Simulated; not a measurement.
# BaAg2GeS4: isotropic strain −1.50 %

Start from BaAg2GeS4 (space group I-42m, No. 121; a = 6.846 Å, c = 8.279 Å).

Modification: the cell is scaled by 0.9850 in all directions; the atoms relax in the strained cell.

Computed with PBE, scalar-relativistic without spin-orbit coupling. Settings: 7×7×7 k-points, 0.05 eV Fermi–Dirac smearing.

```csv
quantity,base,changed,shift
volume per atom,24.25 Å³,23.18 Å³,-1.075 Å³
space group,I-42m (No. 121),I-42m (No. 121),–
shortest interatomic distance,2.245 Å,2.228 Å,-0.017 Å
energy relative to the base (free energy F),0 meV/atom,+8.0 meV/atom,+8.0 meV/atom
band gap,0.55 eV,0.63 eV,+0.08 eV
gap character,"indirect, M → Γ","indirect, M → Γ",–
smallest direct gap,1.22 eV,1.13 eV,-0.09 eV
mean gap deformation potential ΔEg/Δln V,–,-1.7 eV,–
width of the top valence band,1.29 eV,1.33 eV,+0.04 eV
electron mass,"0.27 mₑ along c, 0.18 mₑ across (at Γ)","0.27 mₑ along c, 0.19 mₑ across (at Γ)",–
```

Final structure:

```
BaAg2GeS4
1.0
   -3.37164     3.37164     4.07761
    3.37164    -3.37164     4.07761
    3.37164     3.37164    -4.07761
Ge Ag S Ba
1 2 4 1
Direct
  0.50000   0.50000   0.00000
  0.75000   0.25000   0.50000
  0.25000   0.75000   0.50000
  0.53554   0.53554   0.38342
  0.46446   0.84788   0.00000
  0.15212   0.15212   0.61658
  0.84788   0.46446   0.00000
  0.00000   0.00000   0.00000
```

Effective masses come from finite differences of ±0.01 Å⁻¹. No phonon test of stability was made.
